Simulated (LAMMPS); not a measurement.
MD of Cu (fcc) at zero pressure, 2048 atoms, as a liquid; each row is its own run.

Model: classical MD, pair style adp, file AlCu.adp; code LAMMPS.

| T (K) | viscosity (mPa s) |
|---|---|
| 950 | 7.47 ± 1.54 |
| 1490 | 3.51 ± 0.59 |
| 2170 | 1.82 ± 0.16 |

Task: Fit an Arrhenius law, ln y = a + b / x, to these rows (x is the first column, y the second) and predict the run at x = 1770.

Result: Least squares gives a = -0.41329 and b = 2337. The slope times kB gives an activation energy of 0.20 eV. At x = 1770 the fit predicts 2.48 mPa s. The run itself gave 2.37 ± 0.13 mPa s, so the fit agrees with it within the statistical error. The fitted rows carry errors of their own, up to about a fifth of the value, so the slope is rough.

Caution (row 950): this liquid lies under the melting point of about 1330 K that EAM-type AlCu.adp gives, so it is undercooled.
